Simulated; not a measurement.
The starting structures come from a database of crystals and need not be the phases stable at ambient conditions.

The decay constant κ of evanescent states in the gap governs leakage through a thin film.

Here is the system:

```
CELL_PARAMETERS angstrom
      2.90748     0.00000     0.00000
      1.45374     5.89640     0.00000
      0.00000     1.36444     5.44686
ATOMIC_POSITIONS crystal
  Al 0.90953 0.18094 0.20435
  Al 0.09047 0.81906 0.79565
  Al 0.65803 0.68394 0.31746
  Al 0.34197 0.31606 0.68254
  O  0.83932 0.32136 0.89099
  O  0.16068 0.67864 0.10901
  O  0.50478 0.99044 0.74245
  O  0.49522 0.00956 0.25755
  O  0.17349 0.65302 0.56691
  O  0.82651 0.34698 0.43309
```

The cell is taken as given; by r2SCAN it stands under a pressure of 0.6 GPa.

Transport runs along the normal of the first two printed cell vectors.

The gap is the functional's own, uncorrected, and κ follows it; spin-orbit coupling is left out. Mid-gap means the computed energy nearest the middle.

**Question.** State the band gap and the smallest decay constant κ at mid-gap according to r2SCAN.

**Answer.** Gap 5.57 eV on a 10×10×6 mesh; κ = 0.385 1/Å, at the zone centre.
